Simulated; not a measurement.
# A computed series for HgSe: response to strain

Base system: HgSe in the zinc blende structure (space group F-43m, No. 216; a = 6.183 Å). Axes: x, y, z lie along the cube axes.

Strains are applied to the cell and any free atomic positions relax; under biaxial strain the out-of-plane vector relaxes too; under stress the whole cell relaxes.

The values are results of r2SCAN (PAW; 500 eV plane waves; spin-orbit coupling left out), not measurements.

Notes on the quantities. pressure: mean of the normal stresses, compression positive; energy relative to the base: free energy F.

```csv
change,pressure,energy relative to the base,volume per atom,space group
base,0.0 GPa,0 meV/atom,29.55 Å³,F-43m (No. 216)
"biaxial strain −0.96 %, plane normal [111], relaxed out of plane",0.5 GPa,+1.4 meV/atom,29.25 Å³,R3m (No. 160)
isotropic strain +0.84 %,-1.2 GPa,+2.8 meV/atom,30.30 Å³,F-43m (No. 216)
isotropic strain +1.10 %,-1.5 GPa,+4.8 meV/atom,30.54 Å³,F-43m (No. 216)
isotropic strain +5.54 %,-5.4 GPa,+103 meV/atom,34.74 Å³,F-43m (No. 216)
uniaxial strain ε_xx = −4.83 %,2.7 GPa,+13 meV/atom,28.13 Å³,I-4m2 (No. 119)
uniaxial strain ε_yy = −2.13 %,1.1 GPa,+2.5 meV/atom,28.92 Å³,I-4m2 (No. 119)
uniaxial strain ε_zz = +0.62 %,-0.3 GPa,+0.2 meV/atom,29.74 Å³,I-4m2 (No. 119)
"uniaxial stress, 3 GPa tension along z",–,+26 meV/atom,29.89 Å³,I-4m2 (No. 119)
"uniaxial stress, 1 GPa tension along x",–,+3.8 meV/atom,29.70 Å³,I-4m2 (No. 119)
```

A case with no gap was solved on a k-mesh chosen for an insulator, which is coarse for it. Stability under load was not tested beyond the relaxation. The final runs are not spin-polarised.
